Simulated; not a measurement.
A thermal frame of CoSi2 (fluorite type), cell Co32Si64, begun in the crystal structure [in the run: it stayed crystalline; mean temperature 309 K (target 300 K); density 4.91 g/cm³], from MD with PBE at 300 K. Computed with r2SCAN (plane waves, PAW).

```json
{
  "plane_wave_cutoff": "500 eV",
  "k-points": "one point, (1/4, 1/4, 1/4)",
  "Fermi-Dirac width": "0.086 eV",
  "spin": "not polarised; no spin-orbit coupling"
}
```

A check of the k-sampling: on the last frame of the same run a denser mesh moved the PBE forces by 0.027 eV/Å rms, the static pressure by -0.16 GPa and the free energy by 2 meV/atom.

```yaml
crystal:
  lattice:
    - [10.75910, 0.00000, 0.00000]
    - [0.00000, 10.75910, 0.00000]
    - [0.00000, 0.00000, 10.75910]
  atoms:
    - { symbol: Si, position: [0.11386, 0.37417, 0.37592] }
    - { symbol: Si, position: [0.11041, 0.13544, 0.36871] }
    - { symbol: Si, position: [0.11411, 0.13054, 0.12032] }
    - { symbol: Si, position: [0.11207, 0.36271, 0.12840] }
    - { symbol: Si, position: [0.35947, 0.37479, 0.12644] }
    - { symbol: Si, position: [0.36877, 0.13636, 0.13145] }
    - { symbol: Si, position: [0.35140, 0.13030, 0.37010] }
    - { symbol: Si, position: [0.35384, 0.37254, 0.36710] }
    - { symbol: Co, position: [0.98937, 0.00069, 0.00526] }
    - { symbol: Co, position: [0.98275, 0.24832, 0.25720] }
    - { symbol: Co, position: [0.23351, 0.01757, 0.25465] }
    - { symbol: Co, position: [0.23035, 0.25197, 0.00022] }
    - { symbol: Si, position: [0.11622, 0.36664, 0.86729] }
    - { symbol: Si, position: [0.10909, 0.11712, 0.87468] }
    - { symbol: Si, position: [0.11482, 0.12292, 0.63105] }
    - { symbol: Si, position: [0.10244, 0.35938, 0.62543] }
    - { symbol: Si, position: [0.36750, 0.38176, 0.61585] }
    - { symbol: Si, position: [0.35903, 0.12411, 0.61578] }
    - { symbol: Si, position: [0.36727, 0.12514, 0.87974] }
    - { symbol: Si, position: [0.35853, 0.37602, 0.86632] }
    - { symbol: Co, position: [0.99249, 0.00391, 0.49982] }
    - { symbol: Co, position: [0.98876, 0.24252, 0.74868] }
    - { symbol: Co, position: [0.24810, 0.99802, 0.75203] }
    - { symbol: Co, position: [0.22883, 0.24871, 0.50510] }
    - { symbol: Si, position: [0.11551, 0.87601, 0.36792] }
    - { symbol: Si, position: [0.11051, 0.63176, 0.38879] }
    - { symbol: Si, position: [0.11092, 0.62141, 0.12491] }
    - { symbol: Si, position: [0.11990, 0.87262, 0.12082] }
    - { symbol: Si, position: [0.36933, 0.87305, 0.12895] }
    - { symbol: Si, position: [0.36594, 0.63197, 0.12387] }
    - { symbol: Si, position: [0.36259, 0.62305, 0.37095] }
    - { symbol: Si, position: [0.35790, 0.87421, 0.36594] }
    - { symbol: Co, position: [0.99904, 0.48525, 0.99190] }
    - { symbol: Co, position: [0.98546, 0.74044, 0.24592] }
    - { symbol: Co, position: [0.23449, 0.50589, 0.25497] }
    - { symbol: Co, position: [0.24884, 0.74512, 0.99714] }
    - { symbol: Si, position: [0.11835, 0.87191, 0.87862] }
    - { symbol: Si, position: [0.11963, 0.62640, 0.87980] }
    - { symbol: Si, position: [0.11481, 0.63671, 0.63192] }
    - { symbol: Si, position: [0.11318, 0.87869, 0.61726] }
    - { symbol: Si, position: [0.36697, 0.87501, 0.61308] }
    - { symbol: Si, position: [0.36889, 0.62635, 0.62915] }
    - { symbol: Si, position: [0.36783, 0.63443, 0.86679] }
    - { symbol: Si, position: [0.36132, 0.87739, 0.87588] }
    - { symbol: Co, position: [0.99157, 0.50036, 0.51293] }
    - { symbol: Co, position: [0.99346, 0.75789, 0.75593] }
    - { symbol: Co, position: [0.23831, 0.49240, 0.73723] }
    - { symbol: Co, position: [0.24640, 0.75930, 0.49663] }
    - { symbol: Si, position: [0.61535, 0.37894, 0.36544] }
    - { symbol: Si, position: [0.61477, 0.12060, 0.35425] }
    - { symbol: Si, position: [0.61009, 0.12539, 0.12333] }
    - { symbol: Si, position: [0.61388, 0.37519, 0.10831] }
    - { symbol: Si, position: [0.86258, 0.38379, 0.12367] }
    - { symbol: Si, position: [0.85992, 0.13367, 0.12365] }
    - { symbol: Si, position: [0.86115, 0.12616, 0.37651] }
    - { symbol: Si, position: [0.86681, 0.38215, 0.38274] }
    - { symbol: Co, position: [0.48723, 0.00415, 0.00177] }
    - { symbol: Co, position: [0.48674, 0.25662, 0.25251] }
    - { symbol: Co, position: [0.74534, 0.99742, 0.24011] }
    - { symbol: Co, position: [0.73663, 0.25817, 0.00424] }
    - { symbol: Si, position: [0.62142, 0.37573, 0.85862] }
    - { symbol: Si, position: [0.60491, 0.13006, 0.87015] }
    - { symbol: Si, position: [0.59799, 0.11818, 0.61300] }
    - { symbol: Si, position: [0.60865, 0.37264, 0.62032] }
    - { symbol: Si, position: [0.85580, 0.36386, 0.62255] }
    - { symbol: Si, position: [0.87709, 0.12177, 0.62160] }
    - { symbol: Si, position: [0.86876, 0.12983, 0.87291] }
    - { symbol: Si, position: [0.86230, 0.37017, 0.87224] }
    - { symbol: Co, position: [0.48571, 0.00388, 0.48749] }
    - { symbol: Co, position: [0.48469, 0.24489, 0.73832] }
    - { symbol: Co, position: [0.72682, 0.01498, 0.74825] }
    - { symbol: Co, position: [0.73117, 0.24501, 0.50270] }
    - { symbol: Si, position: [0.61329, 0.87507, 0.36925] }
    - { symbol: Si, position: [0.61008, 0.62583, 0.37341] }
    - { symbol: Si, position: [0.61366, 0.62409, 0.10981] }
    - { symbol: Si, position: [0.62082, 0.87364, 0.11831] }
    - { symbol: Si, position: [0.86417, 0.86953, 0.12710] }
    - { symbol: Si, position: [0.86753, 0.62033, 0.11445] }
    - { symbol: Si, position: [0.85845, 0.62148, 0.37874] }
    - { symbol: Si, position: [0.86082, 0.87221, 0.36755] }
    - { symbol: Co, position: [0.48181, 0.49917, 0.99055] }
    - { symbol: Co, position: [0.49687, 0.75405, 0.25171] }
    - { symbol: Co, position: [0.73758, 0.50255, 0.24967] }
    - { symbol: Co, position: [0.74403, 0.75295, 0.99804] }
    - { symbol: Si, position: [0.61305, 0.87462, 0.87251] }
    - { symbol: Si, position: [0.62329, 0.62012, 0.86359] }
    - { symbol: Si, position: [0.61485, 0.61131, 0.61812] }
    - { symbol: Si, position: [0.61620, 0.88030, 0.62438] }
    - { symbol: Si, position: [0.86274, 0.87719, 0.61971] }
    - { symbol: Si, position: [0.86029, 0.63245, 0.62493] }
    - { symbol: Si, position: [0.86451, 0.62285, 0.87121] }
    - { symbol: Si, position: [0.85654, 0.88295, 0.87629] }
    - { symbol: Co, position: [0.48916, 0.49333, 0.48888] }
    - { symbol: Co, position: [0.49828, 0.74223, 0.75248] }
    - { symbol: Co, position: [0.74394, 0.49985, 0.74230] }
    - { symbol: Co, position: [0.73821, 0.74027, 0.50287] }
```

**Question.** Give the forces on atoms 7, 8, 9, 10, 28, 40, 52, 60, 62, 68, 71, 73, 76, 83, 84, 88 (eV/Å), the static pressure (no kinetic part).

**Answer.** 
```json
[
 {"atom": "Si7", "Fx Fy Fz": "1.270 0.304 0.912"},
 {"atom": "Si8", "Fx Fy Fz": "0.415 0.212 0.843"},
 {"atom": "Co9", "Fx Fy Fz": "-0.216 -0.274 -0.339"},
 {"atom": "Co10", "Fx Fy Fz": "-0.139 1.065 -0.819"},
 {"atom": "Si28", "Fx Fy Fz": "-0.385 0.073 0.410"},
 {"atom": "Si40", "Fx Fy Fz": "0.402 -0.104 0.626"},
 {"atom": "Si52", "Fx Fy Fz": "-0.827 0.782 1.391"},
 {"atom": "Co60", "Fx Fy Fz": "0.221 -0.845 -1.317"},
 {"atom": "Si62", "Fx Fy Fz": "0.445 0.065 0.555"},
 {"atom": "Si68", "Fx Fy Fz": "0.347 0.220 -0.115"},
 {"atom": "Co71", "Fx Fy Fz": "1.173 -0.771 -0.363"},
 {"atom": "Si73", "Fx Fy Fz": "0.482 0.279 0.568"},
 {"atom": "Si76", "Fx Fy Fz": "-0.534 0.123 0.104"},
 {"atom": "Co83", "Fx Fy Fz": "0.246 -0.065 -0.642"},
 {"atom": "Co84", "Fx Fy Fz": "-0.360 -0.795 -0.670"},
 {"atom": "Si88", "Fx Fy Fz": "-0.406 -0.405 -0.383"}
]
```
static pressure (no kinetic part): -4.83 GPa
